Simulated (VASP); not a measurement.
**InAs: transverse stress against strain**

InAs (zinc blende, F-43m, 27.434 Å³/atom and stress up to 0.01 GPa in the relaxed cell, cube axes along x, y and z) under an equal strain ε along x and y, with z held. LDA in VASP (plane waves, PAW), 480 eV, 10×10×10 Γ-centred mesh, Methfessel-Paxton smearing 0.10 eV; ions are relaxed, or left where forces stay under 0.02 eV/Å, within the symmetry of each cell. Stress is positive for a compressed cell.

Here s stands for strain and y for stress zz.

```
strain (%)  stress zz (GPa)
----------  ---------------
-3.00                     ?
-1.50                  1.58
-1.00                  1.02
-0.50                  0.49
0.00                  -0.01
0.50                  -0.48
1.00                  -0.93
1.50                  -1.34
```

Fit y of the 7 rows that show it with a straight line. Means: s 0, y 0.047. About the means, the sum of products is -6.8150 and the sum of squares of s is 7.0000; the slope is their ratio. Least squares gives y = 0.047 - 0.9736·s. Residuals (row less fit): 0.073, -0.001, -0.044, -0.057, -0.040, -0.003, 0.073; standard error 0.059 (degrees of freedom: 5). The slope gives the elastic constant 2C12 = 97 ± 2 GPa (± standard error of the fit, which holds the terms cut off).

### Question
Predict the withheld y at s = -3.00 from the fit, and compare with the calculation.

### Answer
y = 0.047 - 0.9736 × (-3.0) = 2.968 GPa. The calculation gives 3.46 GPa, 0.492 GPa above the prediction (10.3 % of the range of y in the table). The row lies outside the fitted rows, so this is an extrapolation. From the scatter of the fitted rows alone, a prediction at this place has a standard error of 0.092 GPa, so the miss is 5.3 times that.

A polynomial of degree 2 through the 12 other runs of the series gives 3.44 there, so most of the miss is curvature that the fit leaves out. This level leaves no gap over 0.05 eV at strain -3.00, -1.50, -1.00, -0.50, 0.00, 0.50, 1.00 %. Rows are the converged runs of the series near zero and its far end, less any whose ions stayed unrelaxed beside relaxed ones; series whose fitted rows scatter by over a few per cent of the range, as at a crossing or softening among them, aren't shown in this form. Most that stay on the fit to the last digits aren't either.
